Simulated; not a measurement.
A structure of Al0.5Ga0.5N (wurtzite type, (10-10) cell of 16 atoms) strained to AlN (held in plane at the lattice of AlN; the alloy is one fixed pattern in a 16-atom cell, repeated, and so ordered) off equilibrium:

```xyz
16
Lattice="6.2605 0.0000 0.0000 0.0000 5.0182 0.0000 0.0000 0.0000 5.5683" Properties=species:S:1:pos:R:3 pbc="T T T"
Al     0.0000     0.0000     0.0000
Al     3.1302     0.0000     0.0000
N      0.0000     1.8868     0.0000
N      3.1302     1.8868     0.0000
Ga     1.5651     2.5091     0.9280
Al     4.6953     2.5091     0.9280
N      1.5651     4.3959     0.9280
N      4.6953     4.3959     0.9280
Al     1.5651     0.0000     2.7841
Ga     4.6953     0.0000     2.7841
N      1.5651     1.8868     2.7841
N      4.6953     1.8868     2.7841
Ga     0.0000     2.5091     3.7122
Ga     3.1302     2.5091     3.7122
N      0.0000     4.3959     3.7122
N      3.1302     4.3959     3.7122
```

All values below come from PBE (plane waves to 420 eV, PAW). Spin–orbit coupling is left out. Its k-point mesh 5×6×6, Fermi–Dirac width 0.01 eV.

Q: What forces act on the atoms (eV/Å, in the order given), and what is the pressure?

A: 
```csv
atom,Fx,Fy,Fz
Al1,0.004,-0.457,-0.125
Al2,-0.004,-0.457,-0.125
N3,-0.847,-0.274,0.217
N4,0.847,-0.274,0.217
Ga5,0.000,-0.481,0.230
Al6,0.000,-0.400,0.124
N7,0.000,1.589,0.185
N8,0.000,0.066,-0.722
Al9,0.000,-0.458,-0.178
Ga10,0.000,-0.511,-0.251
N11,0.000,-0.647,-0.284
N12,0.000,0.861,-1.169
Ga13,-0.010,-0.478,0.254
Ga14,0.010,-0.478,0.254
N15,0.842,1.200,0.686
N16,-0.842,1.200,0.686
```

Pressure: 5.30 GPa.
